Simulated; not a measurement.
A computed series for AgI: element substitutions

Base system: AgI in the zinc blende structure (space group F-43m, No. 216; a = 6.6285 Å).

Each row replaces one element on all its sites; cell and atoms are relaxed.

Level of theory: Kohn–Sham DFT with the PBE functional, run with PAW and 420 eV plane waves, scalar-relativistic without spin-orbit coupling, earlier PAW set.

```tsv
case	band gap	density	shortest interatomic distance
base	1.34 eV	5.35 g/cm³	5.424 bohr
Ag → Cu	1.10 eV	5.63 g/cm³	4.973 bohr
I → Rh	zero	6.87 g/cm³	4.815 bohr
Ag → Cd	zero	4.04 g/cm³	5.997 bohr
```

Spin-orbit coupling, missing from the scalar runs, can matter with I. No phonon test of stability was made. As relaxed here, AgRh and CdI are hypothetical phases, not in the database extracts checked. The final runs are not spin-polarised. An odd electron count without spin: CdI. AgRh has a high density of states at the Fermi level and may be magnetic at this level.
